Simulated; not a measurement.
For CsCl-type TiCo, PBE-D3(BJ) (PAW) gives:

- lattice constant a = 2.934 Å
- bulk modulus = 194 GPa
- cohesive energy = 6.09 eV/atom
- enthalpy of formation = -0.418 eV/atom

Q: What does r²SCAN-D4 (PAW) give for the same quantities?

A: 
- lattice constant a: 2.945 Å (rises by 0.4 %)
- bulk modulus: 196 GPa (hardly moves)
- cohesive energy: 5.06 eV/atom (shrinks by 1.03 eV/atom)
- formation enthalpy: -0.270 eV/atom (moves by +0.148 eV/atom)

For comparison: lattice constant a 2.995 Å (measured, room temperature, not corrected to a static lattice; as tabulated in Yamada et al. (2019), arXiv:1910.09660); bulk modulus 154 GPa (measured, room temperature, not corrected to a static lattice; as tabulated in Yamada et al. (2019), arXiv:1910.09660); formation enthalpy -0.428 ± 0.009 eV/atom (measured, 298 K, copied from a table, unchecked, not corrected to a static lattice; as tabulated in Wang et al. (2021), doi:10.1038/s41598-021-94550-5).

Changes are worked out from the printed values.

Unless a cell is named, each level is at its own relaxed cell (PBE-D3(BJ) 12.62, r²SCAN-D4 12.77 Å³/atom).

The crystal itself was run without spin with PBE-D3(BJ), r²SCAN-D4; a magnetic state was not tried in these runs.

The program's density-functional and Hartree–Fock values are scalar-relativistic unless marked +SOC, with PAW data made under PBE.
